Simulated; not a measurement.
```yaml
crystal:
  lattice:
    - [4.23692, 0.00000, 0.00000]
    - [-2.11846, 3.66928, 0.00000]
    - [0.00000, 0.00000, 62.27750]
  atoms:
    - { symbol: Hg, position: [0.00000, 0.00000, 0.99998] }
    - { symbol: S, position: [0.00000, 0.00000, 0.04173] }
    - { symbol: Hg, position: [0.66667, 0.33333, 0.05557] }
    - { symbol: S, position: [0.66667, 0.33333, 0.09724] }
    - { symbol: Hg, position: [0.33333, 0.66667, 0.11109] }
    - { symbol: S, position: [0.33333, 0.66667, 0.15278] }
    - { symbol: Hg, position: [0.00000, 0.00000, 0.16663] }
    - { symbol: S, position: [0.00000, 0.00000, 0.20831] }
    - { symbol: Hg, position: [0.66667, 0.33333, 0.22219] }
    - { symbol: S, position: [0.66667, 0.33333, 0.26393] }
    - { symbol: Hg, position: [0.00000, 0.00000, 0.27777] }
    - { symbol: S, position: [0.00000, 0.00000, 0.31944] }
    - { symbol: Hg, position: [0.33333, 0.66667, 0.33332] }
    - { symbol: S, position: [0.33333, 0.66667, 0.37506] }
    - { symbol: Hg, position: [0.00000, 0.00000, 0.38890] }
    - { symbol: S, position: [0.00000, 0.00000, 0.43057] }
    - { symbol: Hg, position: [0.66667, 0.33333, 0.44443] }
    - { symbol: S, position: [0.66667, 0.33333, 0.48611] }
    - { symbol: Hg, position: [0.33333, 0.66667, 0.49996] }
    - { symbol: S, position: [0.33333, 0.66667, 0.54165] }
    - { symbol: Hg, position: [0.00000, 0.00000, 0.55552] }
    - { symbol: S, position: [0.00000, 0.00000, 0.59727] }
    - { symbol: Hg, position: [0.33333, 0.66667, 0.61110] }
    - { symbol: S, position: [0.33333, 0.66667, 0.65277] }
    - { symbol: Hg, position: [0.66667, 0.33333, 0.66665] }
    - { symbol: S, position: [0.66667, 0.33333, 0.70839] }
    - { symbol: Hg, position: [0.33333, 0.66667, 0.72223] }
    - { symbol: S, position: [0.33333, 0.66667, 0.76391] }
    - { symbol: Hg, position: [0.00000, 0.00000, 0.77776] }
    - { symbol: S, position: [0.00000, 0.00000, 0.81945] }
    - { symbol: Hg, position: [0.66667, 0.33333, 0.83330] }
    - { symbol: S, position: [0.66667, 0.33333, 0.87498] }
    - { symbol: Hg, position: [0.33333, 0.66667, 0.88885] }
    - { symbol: S, position: [0.33333, 0.66667, 0.93060] }
    - { symbol: Hg, position: [0.66667, 0.33333, 0.94444] }
    - { symbol: S, position: [0.66667, 0.33333, 0.98611] }
```

These are PBE (plane waves to 420 eV, PAW) values and carry that method's errors. Scalar-relativistic, without spin–orbit coupling; with elements this heavy it can move edges by tenths of an eV. Its k-point mesh 12×12×1, Fermi–Dirac width 0.01 eV.

Problem. Which polytype is this, and how does it compare with the cubic form?

Solution. HgS 18R (hccchc), stacking ACBACABACBABCBACBC, hexagonality 33 %, space group R3m (a stacking that need not occur in nature); +1.0 meV/atom against 3C, layer spacing over a = 0.8166 (ideal 0.8165).
